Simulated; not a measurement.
A structure of (Ga,In)N alloy cell Ga5In3N8 (zinc blende start) off equilibrium:

```
CELL_PARAMETERS angstrom
      0.00000     4.73950     4.73950
      4.74217    -0.00267     4.74217
      4.73950     4.73950     0.00000
ATOMIC_POSITIONS crystal
  Ga 0.99982 0.99871 0.00164
  Ga 0.99982 0.99871 0.49982
  In 0.00154 0.49861 0.99993
  Ga 0.99932 0.50203 0.49932
  Ga 0.49981 0.00056 0.99981
  Ga 0.50164 0.99871 0.49982
  In 0.49993 0.49861 0.99993
  In 0.49993 0.49861 0.50154
  N  0.13235 0.10348 0.13208
  N  0.12510 0.12470 0.62510
  N  0.10965 0.64033 0.14036
  N  0.10965 0.64033 0.60965
  N  0.63208 0.10348 0.13208
  N  0.63208 0.10348 0.63235
  N  0.61689 0.64933 0.11689
  N  0.64036 0.64033 0.60965
```

The numbers are results of PBE (plane waves to 420 eV, PAW), not measurements. Spin–orbit coupling is left out. Its k-point mesh 4×4×4, Fermi–Dirac width 0.01 eV.

Question: What forces act on the atoms (eV/Å, in the order given), and what is the pressure?

Answer: 
```
atom      Fx      Fy      Fz
----  ------  ------  ------
Ga1    0.012   0.099  -0.099
Ga2   -0.099  -0.012  -0.099
In3    0.074  -0.074   0.000
Ga4    0.112  -0.112   0.112
Ga5   -0.137   0.137  -0.137
Ga6   -0.099   0.099   0.012
In7    0.074   0.000   0.074
In8    0.000  -0.074   0.074
N9     0.062  -0.062   0.053
N10    0.022  -0.022   0.022
N11   -0.099   0.009  -0.009
N12   -0.009   0.099  -0.009
N13    0.062  -0.053   0.062
N14    0.053  -0.062   0.062
N15   -0.019   0.019  -0.019
N16   -0.009   0.009  -0.099
```

Pressure: 0.11 GPa.
